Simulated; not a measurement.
Input and band report of a polarisation-reversal run (PBEsol). The cell was generated from a structure type, relaxed within its symmetry, and need not be the phase found at ambient conditions. The cell is clamped and the switching is periodic in it; domain walls, strain relief and fields are absent. Other reversal paths can lie lower, and the path does not show that the crystal can be switched.

Input:
```yaml
crystal:
  lattice:
    - [2.5410149395, 0.0, 0.0]
    - [-1.2705074698, 2.200583489, 0.0]
    - [0.0, 0.0, 4.203305267]
  atoms:
    - { symbol: B, position: [0.6666666667, 0.3333333333, 0.9998336474] }
    - { symbol: B, position: [0.3333333333, 0.6666666667, 0.4998336474] }
    - { symbol: N, position: [0.6666666667, 0.3333333333, 0.6253663526] }
    - { symbol: N, position: [0.3333333333, 0.6666666667, 0.1253663526] }
kpoints:
  mp_grid: { grid: [11, 11, 6] }
hamiltonian:
  xc: pbesol
  pseudopotentials: { kind: paw }
scf:
  occupations: { method: fixed }
neb:
  images: 7
  f_tol: 0.02
  max_iterations: 150
  final_atoms:
    - { symbol: B, position: [0.666666666667, 0.333333333333, 1.12536635259] }
    - { symbol: B, position: [0.333333333333, 0.666666666667, 0.625366352594] }
    - { symbol: N, position: [0.666666666667, 0.333333333333, 0.499833647406] }
    - { symbol: N, position: [0.333333333333, 0.666666666667, -0.000166352593586] }
checkpoint:
  write: run
```

```
--- NEB band (9 images, 2 band iterations, 207 SCF iterations) ---
  forward barrier  = 1.856227 eV
  backward barrier = 1.856227 eV
  climbing image's point = a first-order saddle point (lowest curvatures found: -28.77 and 3.02 eV/Å²)
  energies are F+E_penalty+E_count in eV, relative to image 0
  image     s (Å)  Δ vs image 0  max|band force component| (eV/Å)
      0    0.0000      0.000000                                 —
      1    0.1319      0.329452                          9.067e-7
      2    0.2638      1.001537                          2.798e-6
      3    0.3957      1.609278                          6.591e-6
  *   4    0.5277      1.856227                          7.726e-6
      5    0.6596      1.609278                          6.588e-6
      6    0.7915      1.001537                          2.795e-6
      7    0.9234      0.329452                          9.024e-7
      8    1.0553     -0.000000                                 —
```

Cost: about 5 core-minutes (a rough figure).

The PAW data sets were generated under PBE and serve the other functionals too.

The program is an electronic-structure code.
